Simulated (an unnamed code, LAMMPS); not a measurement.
Crystalline Al, 1372 atoms, one frame of classical dynamics at 600 K, cell scaled from the potential's lattice parameter to the PBE one and held. Cell 28.29 × 28.29 × 28.29 Å, Al1372, 1372 atoms. Prepared with LAMMPS with Mendelev's EAM (Al_mm.eam.fs): 30 ps at 600 K at fixed volume, last frame. The 60 atoms nearest one atom, with forces from PBE, support functions at accuracy medium on the grid of 420 eV (unnamed code) on the whole cell:

```csv
x (Å),y,z,Fx (eV/Å),Fy,Fz
0.000,0.000,0.000,-0.19,0.23,-0.58
-0.008,-1.861,1.866,-0.06,-0.51,0.64
-2.062,0.072,1.776,-0.16,-0.56,1.06
1.843,0.381,2.010,0.43,-0.96,0.64
1.901,-2.013,-0.109,-0.40,0.66,0.32
1.779,0.246,-2.129,-0.09,-0.08,0.34
-2.081,-0.023,-1.879,-0.34,0.27,-0.09
1.771,2.191,0.067,0.13,0.17,-0.32
-0.214,1.978,2.142,-0.14,0.85,-0.15
-0.326,2.129,-2.002,0.15,-0.36,0.03
-2.171,2.082,0.041,0.16,0.49,0.14
-2.148,-2.137,-0.069,0.12,0.53,0.03
-0.325,-2.042,-2.251,0.46,0.10,1.20
3.789,0.337,0.353,0.52,-1.04,-1.45
-0.217,3.973,0.223,-0.01,0.58,-0.23
0.124,0.162,4.032,-0.94,-1.07,0.27
-4.045,0.369,0.106,-1.05,-1.45,-0.33
-0.449,-0.048,-4.077,0.50,1.03,0.49
-0.158,-4.110,-0.154,0.26,0.82,0.88
3.736,-1.640,-2.072,0.30,-0.23,0.48
1.693,-1.842,-3.875,0.52,-0.03,-0.84
3.782,2.167,-1.895,0.06,0.19,-0.33
1.875,-3.881,-2.030,-0.31,-0.27,0.06
-2.050,-1.933,3.906,-0.02,0.31,0.47
1.560,4.131,-2.058,0.35,0.20,0.23
1.665,2.194,-4.045,0.27,-0.05,-0.31
3.991,-1.987,2.023,-0.62,0.39,0.04
-2.272,-3.907,1.903,0.78,-0.74,0.54
1.896,-3.980,2.153,0.01,0.07,0.01
-4.213,-1.767,-1.820,-0.23,-0.18,-0.23
-4.021,-2.082,1.998,-0.70,1.21,-0.04
2.077,-1.878,4.093,-0.59,-0.60,-0.20
-2.380,3.954,-1.859,-0.05,0.51,-0.06
-2.083,-4.086,-1.937,-0.85,0.50,-0.56
-2.272,-1.986,-4.009,-0.50,0.16,0.03
4.007,2.274,1.998,-0.72,0.20,1.16
-2.381,1.892,-4.019,0.42,0.77,0.25
1.866,2.127,4.195,0.66,0.45,-0.31
1.885,4.186,2.149,-0.12,-0.36,-0.09
-2.203,3.944,2.315,-0.12,0.01,-0.37
-2.186,1.810,4.217,-0.05,0.36,-0.14
-4.298,1.929,-2.027,0.02,0.58,0.40
-4.373,2.033,2.053,0.47,-0.35,0.48
3.810,-3.802,0.073,0.37,-0.84,-0.19
-0.469,4.066,-3.965,0.38,0.02,0.16
3.865,4.191,0.049,-1.05,-0.57,0.02
3.912,0.003,4.148,-0.37,0.85,-0.29
-0.243,-3.776,-4.303,0.05,-0.71,0.38
4.093,0.233,-4.008,-1.82,0.72,0.03
-0.168,-4.030,4.114,-0.05,0.30,-0.32
-4.251,0.076,-3.992,-0.36,-0.62,0.14
-0.263,4.016,4.302,-0.09,-0.11,-0.22
-4.145,-4.336,0.067,-0.11,1.04,-0.19
-4.420,0.153,4.068,1.14,-0.98,-0.34
-4.490,4.054,0.310,0.87,0.00,-0.95
1.619,0.029,-5.869,0.97,0.79,-0.29
5.810,-1.951,-0.014,-0.11,0.80,0.74
-0.430,-5.854,1.892,0.75,-0.06,0.43
-0.184,-5.869,-2.031,0.14,-0.58,-0.46
1.926,-5.918,0.125,-0.08,0.18,0.15
```
